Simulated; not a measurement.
# A computed series for CaF2: response to strain

Take CaF$_{2}$ in the fluorite structure (space group Fm-3m, No. 225) as the base.

```
CELL_PARAMETERS angstrom
      0.00000     2.71018     2.71018
      2.71018     0.00000     2.71018
      2.71018     2.71018     0.00000
ATOMIC_POSITIONS crystal
  Ca 0.00000 0.00000 0.00000
  F  0.25000 0.25000 0.25000
  F  0.75000 0.75000 0.75000
```

Cartesian axes are those of the cell as printed.

Strains are applied to the cell and any free atomic positions relax; under biaxial strain the out-of-plane vector relaxes too.

Calculations: PBEsol, PAW, 420 eV (spin-orbit coupling left out), earlier PAW set.

Notes on the quantities. pressure: mean of the normal stresses, compression positive; band gap: an upper bound: an edge found on the path is not a true extremum; the base alone; energy relative to the base: free energy F.

```tsv
variant	pressure	band gap	energy relative to the base	volume per atom	space group
base	-0.01 GPa	7.25 eV	0 meV/atom	13.27 Å³	Fm-3m (No. 225)
biaxial strain −1.45 %, plane normal [001], relaxed out of plane	1.88 GPa	7.31 eV	+3.3 meV/atom	[?]	I4/mmm (No. 139)
biaxial strain +0.62 %, plane normal [001], relaxed out of plane	-0.76 GPa	7.15 eV	+0.6 meV/atom	13.39 Å³	I4/mmm (No. 139)
biaxial strain +2.25 %, plane normal [001], relaxed out of plane	-2.62 GPa	6.90 eV	+7.5 meV/atom	13.71 Å³	I4/mmm (No. 139)
biaxial strain +0.49 %, plane normal [110], relaxed out of plane	-0.47 GPa	7.20 eV	+0.3 meV/atom	13.34 Å³	Immm (No. 71)
isotropic strain −0.92 %	2.54 GPa	7.41 eV	[?]	12.91 Å³	Fm-3m (No. 225)
uniaxial strain ε_yy = −1.31 %	1.17 GPa	7.27 eV	+1.2 meV/atom	13.10 Å³	I4/mmm (No. 139)
tensor shear ε_xz = −2.23 %	0.11 GPa	7.25 eV	+2.7 meV/atom	13.26 Å³	Immm (No. 71)
tensor shear ε_xy = −0.92 %	0.01 GPa	7.25 eV	+0.5 meV/atom	13.27 Å³	Immm (No. 71)
```

**Question.** Some entries are withheld; estimate them.

**Answer.** 
- biaxial strain −1.45 %, plane normal [001], relaxed out of plane, volume per atom: 13.00 Å³
- isotropic strain −0.92 %, energy relative to the base: +2.8 meV/atom

A biaxial case was relaxed in a doubled cell and then solved in the primitive one. No phonon test of stability was made.
